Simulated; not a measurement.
Here is the system:

```xyz
2
Lattice="-0.0109 2.1661 2.1870 2.1661 -0.0109 2.1870 2.1552 2.1552 0.0000" Properties=species:S:1:pos:R:3 pbc="T T T"
Si     0.0000     0.0000    -0.0023
C      1.0776     1.0776     1.0958
```

Method: r2SCAN with spin-orbit coupling, rigid bands (plane waves, PAW). Condition of this run: uniaxial stress along [110] of 5 GPa (compression positive) (the target of the relaxation). Cell: cell and atoms relaxed with PBEsol, then loaded as said.

### Question
Predict the hole conductivity mass (n e² τ/σ) at 300 K, by direction if it differs.

### Answer
0.56 (x), 0.56 (y), 0.72 (z) mₑ, from the diagonal elements of σ. Under this stress x and y aren't principal axes for the holes: σxy is nearly as large as σxx, so holes are far lighter along [110] than along [1-10].

### Question
What conductivity effective mass do dilute electrons have at 300 K?

### Answer
0.34 (x), 0.34 (y), 0.24 (z) mₑ.

### Question
And the band gap?

### Answer
1.60 eV at this level; semilocal functionals usually fall short of the measured gap.

Rigid bands, one relaxation time for all states, no polarons. Geometry: cell and atoms relaxed with PBEsol.
